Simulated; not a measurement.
Troubleshooting the program: a failed run on MnNb4S8 (P6_3/m, 26 atoms in the cell). The aim is a self-consistent single point with DFT, PBEsol, plane waves, default PAW files made with PBE.

Cell that was meant: a = 6.6600 Å, b = 6.6600 Å, c = 12.4665 Å, α = 90.00°, β = 90.00°, γ = 120.00°.

Part of the input:

```yaml
  occupations:
    method: cold
    width: 0.272
  max_iter: 4
output:
  forces: true
  eigenvalues: true
```

Output (repeated stretches shortened):

```
SCF iter   1: F=—  HF=-57903.082453 eV  |F-HF|=—  |Δ(HF+E_count)|=         —  Δρ=1.58e-1 (↑4.13e-2 ↓1.58e-1)  dr2=2.56e2  dr2_m=1.70e1  M=2.340 μB ∫|m|=3.102 μB  β_m=0.30  ethr=3.10e-3  ⟨swp⟩=5.2  Hψ=2155  notcnv=0
all-band conjugate gradients solve this SCF's bands
preconditioner: auto → Kerker (q_TF=auto, 2.414 Å⁻¹)
   [... lines left out ...]
SCF iter   3: F=—  HF=-57891.449883 eV  |F-HF|=—  |Δ(HF+E_count)|=    1.83e1  S|Δr|=    0.00e0  Δρ=4.17e-2 (↑2.45e-2 ↓4.17e-2)  dr2=3.43e1  dr2_m=8.67e-1  M=6.081 μB ∫|m|=7.104 μB  β_m=1.00  ethr=3.10e-3  ⟨swp⟩=8.5  Hψ=4843  notcnv=0
SCF iter   4: F=—  HF=-57915.892941 eV  |F-HF|=—  |Δ(HF+E_count)|=    2.44e1  S|Δr|=    0.00e0  Δρ=2.00e-1 (↑7.65e-2 ↓2.00e-1)  dr2=4.66e2  dr2_m=1.79e1  M=0.488 μB ∫|m|=0.865 μB  β_m=0.30  ethr=3.10e-3  ⟨swp⟩=8.2  Hψ=5436  notcnv=0
Error: did not converge after 4 iterations: dr2 = 4.66e2 (threshold 1.00e-7), under the density mixer `msr1`, which `scf.mixing.algorithm: auto` chose by the deck's other keys (type `scf.mixing.algorithm: msr1` to keep it); raise `scf.max_iter`, which need not help a stalled SCF, or adjust the mixing (`scf.mixing`) or, under a smearing, its width (`scf.occupations.width`, in either direction: another width is another result); this SCF holds its density and magnetisation to the symmetry operations that it keeps, and cannot end on a state that breaks one of them: if the state sought breaks one, re-run with `crystal.symmetry.detect: false`, without `crystal.symmetry.time_reversal: [...]
```

Problem. Diagnose the run.

Solution. The fault is an iteration limit that is too low. The loop is cut before its threshold is met, so whatever is printed at the end is not self-consistent. To fix it, raise the limit, or leave it to the default. The run ended unconverged after 4 iterations.

An input that runs soundly differs in these lines (not the only fix; some lines may just follow from the change or write a value another way):
```diff
-  max_iter: 4
```

With that input, the run converged in 18 iterations: free energy E − TS (on the zero of these files) -57888.4935 eV; pressure -2.04 GPa; largest force (vector length) 2.185 eV/Å; size of the cell's spin moment 7.15 μB (both Mn moments parallel, coarse 2×2×1 k-mesh, so pressure and moment are rough; DFT, PBEsol, plane waves, default PAW files made with PBE).

On the sound input: the starting cell comes from a database of published, mostly measured structures (it also holds non-ambient and calculated ones), without a prior relaxation at this level. Its lattice was rescaled by a random factor within 2.5 % of one. The magnetic order is the one reached from the typed start; others were not searched systematically. Forces in this geometry exceed 1 eV/Å. The program's pressure includes its estimate of the finite-basis (Pulay) stress.

Keys are those of the program.
